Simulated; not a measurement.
```
CELL_PARAMETERS angstrom
      6.57938     0.05551     0.01076
     -3.24162     5.61465     0.00000
      0.00883     0.00510     4.88765
ATOMIC_POSITIONS crystal
  Sc 0.34096 0.16573 0.02180
  Sc 0.15278 0.32639 0.52091
  N  0.34367 0.15933 0.58921
  N  0.14699 0.32350 0.08939
  Sc 0.34096 0.67522 0.02180
  Al 0.16045 0.83023 0.50723
  N  0.34367 0.68434 0.58921
  N  0.14408 0.82204 0.12472
  Al 0.82840 0.16420 0.00926
  Al 0.67044 0.33514 0.50916
  N  0.80538 0.15269 0.62657
  N  0.69122 0.34679 0.12523
  Al 0.83605 0.66803 0.01075
  Al 0.67044 0.83530 0.50916
  N  0.83329 0.66664 0.62198
  N  0.69122 0.84443 0.12523
```

Relaxed-ion tensors in this frame from the program, LDA functional, plane-wave PAW. Proper piezoelectric stress tensor e (C/m²):

```
-0.02   0.05   0.04  -0.01   0.23   0.03
 0.08  -0.06   0.02   0.24  -0.01  -0.04
 0.92   0.84  -3.21  -0.01  -0.02   0.07
```

Stiffness C (GPa):

```
 300   171   148  -0.9   4.6  15.2
 171   291   140   3.6   0.1  -8.1
 148   140   165  -0.4  -0.7   7.4
-0.9   3.6  -0.4   106  -1.6   2.2
 4.6   0.1  -0.7  -1.6   105   0.3
15.2  -8.1   7.4   2.2   0.3  75.5
```

The ordered cell is a computed model, not a synthesised structure.

Task: Obtain the piezoelectric strain tensor d.

Result: d = e S with S = C⁻¹, in pC/N:

```
 -0.5    0.3    0.5   -0.1    2.2    0.5
  0.6   -0.7    0.2    2.3   -0.1   -0.8
 18.1   16.3  -49.7   -0.8   -1.4    3.9
```
